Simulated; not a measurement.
System: interstitial H in monoclinic ZrO2 strained by +1.5 % along x and y, z held (charge state +1). The step: a concerted move, in which H travels most; the atom moves 1.42 Å along (-0.19, -0.04, -0.22) of the unit cell; the moving atom starts with neighbours O at 0.98, O at 2.17 Å and ends with O at 1.00, O at 1.84, O at 2.10 Å. DFT values are from the program (plane-wave PAW, 420 eV unless said) in a cell of 96 host sites, spin-restricted, static, with no finite-size correction. The charge state is imposed; whether it is stable for some Fermi level was not computed. Sites that were not tried may lie lower. For the PBE band: the saddle point's order was not checked.

```json
[
 {"Level": "CHGNet universal potential (has no charge state), its own band", "Forward barrier (eV)": "0.57", "Cost of the band or of the saddle's single point": "-"},
 {"Level": "PBE, the Γ point alone, band relaxed", "Forward barrier (eV)": "0.70", "Cost of the band or of the saddle's single point": "roughly 30 core-minutes"},
 {"Level": "PBE, a 2×2×2 k-point mesh shifted by half a step, same geometries", "Forward barrier (eV)": "0.71", "Cost of the band or of the saddle's single point": "around 8 core-minutes (rough)"}
]
```

The program is a quantum-chemistry and plane-wave code.
